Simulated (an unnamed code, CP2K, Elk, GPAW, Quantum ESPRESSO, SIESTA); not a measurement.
# Code comparison for a sheet of PtSe2 (3 atoms in the cell)

Self-consistent single point, at a second geometry (lattice scaled in the plane by 0.98). First geometry:

```
CELL_PARAMETERS angstrom
      3.60789     0.00000     0.00000
     -1.80394     3.12452     0.00000
      0.00000     0.00000    16.98204
ATOMIC_POSITIONS crystal
  Pt 0.00000 0.00000 0.50000
  Se 0.33333 0.66667 0.58780
  Se 0.66667 0.33333 0.41220
```

Shared settings, as the unnamed code writes them: kpoints.mp_grid.grid = 7 7 1; scf.occupations.method = gaussian; scf.occupations.width = 0.1 eV. Potentials and cutoffs stand in the table.

| code | model | ΔF from the first geometry (meV/atom) | largest force (eV/Å) | gap on the mesh (eV) | cutoff |
|---|---|---|---|---|---|
| Elk | PBE, all-electron FP-LAPW, Elk's shipped species files, APW+lo basis with extra local orbitals | 21.6 | – | 0.868 | rgkmax 8 |
| CP2K | PBE, GPW, DZVP-MOLOPT-SR-GTH basis, GTH-PBE potentials (GTH_POTENTIALS) | 23.8 | 0.545 | 0.896 | grid 500 Ry |
| Quantum ESPRESSO | PBE, SSSP 1.1.2 efficiency (PBE) pseudopotentials | 17.7 | 0.674 | 0.840 | 40 Ry |
| unnamed code | PBE, PAW files | 18.3 | 0.665 | 0.845 | 420 eV |
| SIESTA | GGA PBE, numerical atomic orbitals TZP, PseudoDojo PBE standard norm-conserving potentials (rewritten from UPF to PSML) | 26.0 | 0.067 | 0.881 | grid 300 Ry |
| GPAW | PBE, GPAW PAW datasets PBE (gpaw-data 1.0.1) | 18.4 | 0.638 | – | 600 eV |

A dash marks a value that a program does not give, or that is left out as unsure.

No gap is tabulated for GPAW: it is not read from that output, or partly filled or unconverged empty levels leave it unsure.

Gaps are read on the mesh.

On the unnamed code's run: spin-orbit coupling is off.

The spread over the programs that give each value: ΔF from the first geometry within 8.3 meV/atom; largest force within 0.607 eV/Å; gap on the mesh within 0.056 eV.

CP2K and SIESTA use small atom-centred bases, whose incompleteness enters pressures, forces and empty levels differently from a plane-wave cutoff. Elk treats all electrons, but the usual bases taken here (sphere radii, linearisation, local orbitals, empty states) were not tested for convergence, so the values are no reference for the others. In the force vectors, CP2K (by 0.120) and SIESTA (by 0.597) lie more than 0.08 eV/Å from the median of the plane-wave programs.

The starting cell was generated: these elements placed on a structure prototype, without a prior relaxation; it need not be a known phase or ordering of this composition. Its lattice was rescaled in the plane by a random factor within 2.5 % of one. For this run, on top of that: lattice scaled in the plane by 0.98.

Left out of this page: FLEUR (with a known weakness of the program).

Keys are those of the unnamed code.
